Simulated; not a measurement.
Input and output of a self-consistent single point for AlTc₂ (I4mm, 3 atoms in the cell) (unnamed code).

Method of the run: PBEsol, default PAW files made with PBE (plane waves; the unnamed code).

```xyz
3
Lattice="-1.4831 1.4831 4.7068 1.4831 -1.4831 4.7068 1.4831 1.4831 -4.7068" Properties=species:S:1:pos:R:3 pbc="T T T"
Al     0.0000     0.0000     0.0500
Tc     0.0000     0.0000     6.3062
Tc     0.0000     0.0000     3.1073
```

Reference input (self-consistent single point, DFT, PBEsol, plane waves, default PAW files made with PBE): basis.ecutwfc = 500 eV; kpoints.mp_grid.grid = 13 13 13; hamiltonian.xc = pbesol; hamiltonian.pseudopotentials = {kind: paw} (the program's default PAW files); scf.occupations.method = fermi_dirac; scf.occupations.width = 0.1 eV. This run's input differs from it in these lines:

Unnamed-code input:
```diff
@@ -12,3 +12,3 @@
 kpoints:
-  mp_grid: { grid: [13, 13, 13] }
+  mp_grid: { grid: [21, 21, 21] }
 hamiltonian:
@@ -17,3 +17,3 @@
 scf:
-  occupations: { method: fermi_dirac, width: 0.1 }
+  occupations: { method: fermi_dirac, width: 1.0 }
 output:
```

Output (repeated stretches shortened):

```
SCF iter   1: F=—  HF=-11204.833642 eV  |F-HF|=—  |Δ(HF+E_count)|=         —  Δρ=3.99e-2  dr2=8.45e-1  ethr=3.10e-3  ⟨swp⟩=5.3  Hψ=90380  notcnv=0
all-band conjugate gradients solve this SCF's bands
preconditioner: auto → Kerker (q_TF=auto, 2.627 Å⁻¹)
SCF iter   2: F=—  HF=-11204.642876 eV  |F-HF|=—  |Δ(HF+E_count)|=   1.91e-1  Δρ=2.34e-2  dr2=3.52e-1  ethr=2.56e-3  ⟨swp⟩=1.0  Hψ=26136  notcnv=0
SCF iter   3: F=—  HF=-11204.508928 eV  |F-HF|=—  |Δ(HF+E_count)|=   1.34e-1  Δρ=4.68e-3  dr2=1.93e-2  ethr=1.07e-3  ⟨swp⟩=2.7  Hψ=28831  notcnv=0
SCF iter   4: F=—  HF=-11204.501953 eV  |F-HF|=—  |Δ(HF+E_count)|=   6.97e-3  Δρ=7.30e-4  dr2=2.33e-4  ethr=5.84e-5  ⟨swp⟩=1.2  Hψ=21755  notcnv=0
SCF iter   5: F=—  HF=-11204.501856 eV  |F-HF|=—  |Δ(HF+E_count)|=   9.78e-5  Δρ=1.12e-4  dr2=6.34e-6  ethr=7.07e-7  ⟨swp⟩=2.1  Hψ=32641  notcnv=0
SCF iter   6: F=—  HF=-11204.501855 eV  |F-HF|=—  |Δ(HF+E_count)|=   5.96e-7  Δρ=1.74e-5  dr2=1.10e-7  ethr=1.92e-8  ⟨swp⟩=2.0  Hψ=25898  notcnv=0
SCF iter   7: F=-11204.501855 eV  HF=-11204.501855 eV  |F-HF|=4.12e-9  |Δ(HF+E_count)|=   4.38e-8  Δρ=3.70e-6  dr2=6.61e-9  ethr=3.03e-10  ⟨swp⟩=5.7  Hψ=77479  notcnv=0
SCF 1 converged in 7 iterations: F = -11204.501855 eV  dr2 = 6.61e-9
Free energy (F): -11204.501855 eV
Internal energy: -11197.169891 eV  (E = F + TS)
E sigma→0 (E₀):  -11200.835873 eV
Entropy (-TS):   -7.331964 eV (-2443.988 meV/atom)
Fermi energy:    18.881932 eV
--- Forces (eV/Å), atoms counted from 1 ---
  atom   1  Al     0.00000000    -0.00000000    -0.49896096
  atom   2  Tc     0.00000000    -0.00000000    -1.06422520
  atom   3  Tc    -0.00000000    -0.00000000     1.56320000
--- Stress (GPa, compression-positive) ---
       19.751583       0.000000       0.000000
        0.000000      19.751583       0.000000
        0.000000       0.000000      19.236044
  P = ⅓ Tr σ = 19.5797 GPa (195.797 kbar)
  The stress holds the Pulay correction. Without it, at fixed plane waves, as pw.x and ABINIT print it: P = 19.5643 GPa
```

The run converged in 7 iterations. Against the reference run the free energy drops by 1.12 eV/atom, the pressure goes from -0.29 to 19.58 GPa and the largest force goes from 0.519 to 1.563 eV/Å.

The starting cell comes from a database of computed structures (which also holds hypothetical and non-ambient phases and stackings), without a prior relaxation at this level. Its lattice was rescaled by up to half a per cent. One atom was moved a little off its site on purpose. Spin polarisation is off. The pressure of about 20 GPa and the forces above 1 eV/Å come mainly from the very wide smearing of 1 eV, not from the cell: at 0.1 eV the same structure is almost free of pressure, and its largest force is 0.519 eV/Å. The unnamed code's pressure includes its estimate of the finite-basis (Pulay) stress.

Cost on one core of a shared machine: roughly 2 min.
